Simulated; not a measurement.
Defect migration in theta Al2O3: O vacancy, charge state +2. The step: a nearby O atom hops onto the vacant site (strongly reconstructed ends); the atom moves 2.89 Å along (0.00, -0.98, 0.00) of the unit cell; at the start one Al stands off the lattice site; at the end one Al stands off the lattice site; the moving atom starts with neighbours Al at 1.78, Al at 1.85, Al at 1.88 Å and ends with Al at 1.78, Al at 1.85, Al at 1.88 Å. A PBE band (plane-wave PAW, the Γ point alone, 120 host sites, 57 SCF runs with any check of the saddle's order, static, no finite-size correction) gives a forward barrier of 1.91 eV. The saddle point's order was not checked. The host's phase is taken as given; its stability against other phases was not computed. The charge state is imposed; whether it is stable for some Fermi level was not computed. Forms of the defect that were not tried may lie lower.

Single points at the band's start and saddle point can refine it. Rough cost of one point, in units of the band's mean SCF on the same machine:

```csv
Level,Cost of one point
"PBE, a 2×2×2 k-point mesh shifted by half a step",about 7
"r2SCAN at 500 eV, the Γ point alone",about 3
```

Q: Which of these move the barrier by more than 0.1 eV, and how far does each move it?

A: Not one does. PBE, a 2×2×2 k-point mesh shifted by half a step: +0.01 eV; r2SCAN at 500 eV, the Γ point alone: +0.05 eV. Each functional is compared with PBE at the same k-points.

The program is a quantum-chemistry and plane-wave code.
